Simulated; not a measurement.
A geometry from early in the relaxation of a constructed model of the (110) surface of bcc Nb, a layer of Ru in place of the second plane (bottom of the slab: a bare face, its two planes held).

```yaml
crystal:
  lattice:
    - [2.86732, 0.00000, 0.00000]
    - [-0.95577, 2.70334, 0.00000]
    - [0.00000, 0.00000, 27.50000]
  atoms:
    - { symbol: Nb, position: [0.50000, 0.50000, 0.29109] }
    - { symbol: Nb, position: [0.00000, 0.00000, 0.37623] }
    - { symbol: Nb, position: [0.50000, 0.50000, 0.46286] }
    - { symbol: Nb, position: [0.00000, 0.00000, 0.55078] }
    - { symbol: Ru, position: [0.50000, 0.50000, 0.62849] }
    - { symbol: Nb, position: [0.00000, 0.00000, 0.70182] }
```

Model: 6-atom slab, 11.5 Å thick at the start, 14x14x1 mesh, Fermi-Dirac 0.1 eV, dipole correction, one frame; start symmetry kept, larger cells not searched; no spin, no spin-orbit, no U.

**Question.** Which of the free atoms feel forces over three tenths of the largest in PBE, and what are they? Held atoms (counted from 1): 1, 2.

**Answer.** 

```csv
atom,Fx (eV/Å),Fy,Fz
Nb4,0.00,0.00,-0.18
Nb6,0.00,0.00,-0.16
Nb3,0.00,0.00,0.15
```
